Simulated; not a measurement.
**GaN: thickness series**

Base system: GaN in the wurtzite structure (space group P6_3mc, No. 186; a = 3.218 Å, c = 5.243 Å). Axes: x lies along a and z along c of the hexagonal cell.

Free-standing slabs (4 atom(s) a layer) normal to the y axis with 15 Å of vacuum; in-plane cell held at bulk.

All numbers come from PBE, no spin-orbit coupling.

Notes on the quantities. excess energy per area of both faces: slab less bulk energy over the cell's area: twice a surface energy.

```csv
variant,thickness between the outermost nuclei,excess energy per area of both faces,band gap
base,–,–,1.71 eV
1 layer,0.63 Å,–,2.37 eV
2 layers,3.69 Å,2.80 J/m²,1.80 eV
3 layers,6.47 Å,3.06 J/m²,1.49 eV
4 layers,9.26 Å,3.11 J/m²,1.46 eV
```

Slab and bulk use different k-meshes, which limits the precision of the excess energy. Whether these cells are dynamically stable was not tested.
